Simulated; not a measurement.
MgSe (Fm-3m): electron mass 0.308 mₑ, hole mass 0.972 mₑ, dielectric constants ε∞ = 5.76 and ε₀ = 17.1, effective LO phonon energy 39 meV (band masses from the program with r2SCAN with spin-orbit coupling, rigid bands, cell and atoms relaxed with r2SCAN; dielectric constants and zone-centre modes from r2SCAN on its own relaxed cell).

Problem. Estimate a shallow donor's binding energy, its radius and the Mott density in the hydrogenic model.

Solution. E_d = 13.606 eV × m/ε₀² = 14.3 meV and a = 0.0529 nm × ε₀/m = 2.94 nm; n^(1/3) a = 0.26 gives 6.9e17 cm⁻³. The orbit spans many cells, so the model is sensible.

Problem. Bracket the exciton binding energy.

Solution. The reduced mass is 0.234 mₑ, which gives 10.9 meV with ε₀ and 95.9 meV with ε∞. The phonon energy lies between the two, so neither limit holds, and the model's value lies between them.

Isotropic masses (harmonic means over directions) and a parabolic band; the masses carry the functional's gap error.
